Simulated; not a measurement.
**How a calculation on InAgSe2 (I-42d, 8 atoms in the cell) responds to its settings**

```xyz
8
Lattice="-3.0218 3.0218 5.8732 3.0218 -3.0218 5.8732 3.0218 3.0218 -5.8732" Properties=species:S:1:pos:R:3 pbc="T T T"
In     3.0218     0.0000     2.9366
In     0.0000     0.0000     5.8732
Ag     0.0000     0.0000     0.0000
Ag     0.0000     3.0218     2.9366
Se     1.5109     1.4738     4.4049
Se     4.4956     1.5109     1.4683
Se     1.5109     1.5481    -1.4683
Se    -1.4738     1.5109     7.3415
```

Base run A: PBE run with an electronic-structure code, self-consistent single point.

Its settings: kpoints.mp_grid.grid = 4 4 4; hamiltonian.xc = pbe; hamiltonian.pseudopotentials = {kind: paw} (the program's default PAW files); scf.occupations.method = methfessel_paxton; scf.occupations.width = 0.136 eV.

The starting cell comes from a database of computed structures (which also holds hypothetical and non-ambient phases and stackings), without a prior relaxation at this level. Its lattice was rescaled by a random factor within 2.5 % of one. In the base run, with a pressure of about 4 GPa the cell is away from its equilibrium volume at this level. The program's pressure includes its estimate of the finite-basis (Pulay) stress. A gap is left out here, as mesh or smearing make it unsure.

```json
[
 {"run": "A", "change": "base", "pressure (GPa)": "4.38", "largest force (eV/Å)": "0.288", "valence electrons": "128"},
 {"run": "B", "change": "hamiltonian.pseudopotentials: {kind: paw} (the program's default PAW files) → {kind: paw, source: dft}", "pressure (GPa)": "4.40", "largest force (eV/Å)": "0.286", "valence electrons": "144"},
 {"run": "C", "change": "hamiltonian.pseudopotentials: {kind: paw} (the program's default PAW files) → {kind: paw, level: accurate}", "pressure (GPa)": "4.41", "largest force (eV/Å)": "0.286", "valence electrons": "144"},
 {"run": "D", "change": "hamiltonian.pseudopotentials: {kind: paw} (the program's default PAW files) → {kind: paw, core: large}", "pressure (GPa)": "4.39", "largest force (eV/Å)": "0.290", "valence electrons": "88"},
 {"run": "E", "change": "hamiltonian.pseudopotentials: {kind: paw} (the program's default PAW files) → {kind: nc, source: dft}", "pressure (GPa)": "4.41", "largest force (eV/Å)": "0.294", "valence electrons": "128"}
]
```

Run D against A: The pressure hardly changes (4.38 to 4.39 GPa) and the largest force moves little (0.288 to 0.290 eV/Å).

Run C against A: The pressure hardly changes (4.38 to 4.41 GPa) and the largest force hardly changes (0.288 to 0.286 eV/Å).

Keys are those of the program.
